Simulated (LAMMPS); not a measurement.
System: hot disordered C (made from a diamond-structure crystal), 64 atoms, cooled from 5500 K to 300 K at 5e+13 K/s, at a fixed density of 1.8 g/cm³.

All values are model results, not measurements: classical MD, pair style airebo 3.0 1 1, file CH.airebo; code LAMMPS.

Problem. Give g(r) against r (Å) as the simulation yields it.

Solution. State found: glass, under strong tension at this fixed density (pressure about -13 GPa at 300 K).
| r (Å) | g(r) |
|---|---|
| 1.260 | 0.000 |
| 1.300 | 0.024 |
| 1.340 | 0.384 |
| 1.380 | 2.08 |
| 1.420 | 8.56 |
| 1.460 | 9.79 |
| 1.500 | 5.44 |
| 1.540 | 2.03 |
| 1.580 | 0.941 |
| 1.620 | 0.510 |
| 1.660 | 0.221 |
| 1.700 | 0.196 |
| 1.740 | 0.000 |
| 1.780 | 0.000 |
| 1.820 | 0.000 |
| 1.860 | 0.000 |
| 1.900 | 0.000 |
| 1.940 | 0.000 |
| 1.980 | 0.000 |
| 2.020 | 0.000 |
| 2.060 | 0.000 |
| 2.100 | 0.000 |
| 2.140 | 0.000 |
| 2.180 | 0.000 |
| 2.220 | 0.000 |
| 2.260 | 0.048 |
| 2.300 | 0.176 |
| 2.340 | 0.762 |
| 2.380 | 1.78 |
| 2.420 | 2.32 |
| 2.460 | 2.75 |
| 2.500 | 2.96 |
| 2.540 | 2.39 |
| 2.580 | 1.95 |
| 2.620 | 1.11 |
| 2.660 | 0.991 |
| 2.700 | 0.917 |
| 2.740 | 0.804 |
| 2.780 | 0.729 |
| 2.820 | 0.790 |
| 2.860 | 0.718 |
| 2.900 | 0.646 |
| 2.940 | 0.661 |
| 2.980 | 0.584 |
| 3.020 | 0.546 |
| 3.060 | 0.619 |
| 3.100 | 0.679 |
| 3.140 | 0.719 |
| 3.180 | 0.601 |
| 3.220 | 0.657 |
| 3.260 | 0.618 |
| 3.300 | 0.774 |
| 3.340 | 0.690 |
| 3.380 | 0.823 |
| 3.420 | 0.807 |
| 3.460 | 0.765 |
| 3.500 | 0.860 |
| 3.540 | 0.925 |
| 3.580 | 1.24 |
| 3.620 | 1.28 |
| 3.660 | 1.24 |
| 3.700 | 1.31 |
| 3.740 | 1.45 |
| 3.780 | 1.31 |
| 3.820 | 1.18 |
| 3.860 | 1.07 |
| 3.900 | 0.890 |
| 3.940 | 0.932 |
| 3.980 | 0.888 |
| 4.020 | 0.925 |
| 4.060 | 0.860 |
| 4.100 | 0.897 |
| 4.140 | 0.872 |
| 4.180 | 0.888 |
| 4.220 | 0.899 |
| 4.260 | 0.902 |
| 4.300 | 0.936 |
| 4.340 | 1.00 |
| 4.380 | 0.858 |
| 4.420 | 0.931 |

Caution: the crystal lost its order only once it was widened to this density. Caution: at ambient pressure real C sublimes or decomposes before or as it melts, so this liquid is the model's.
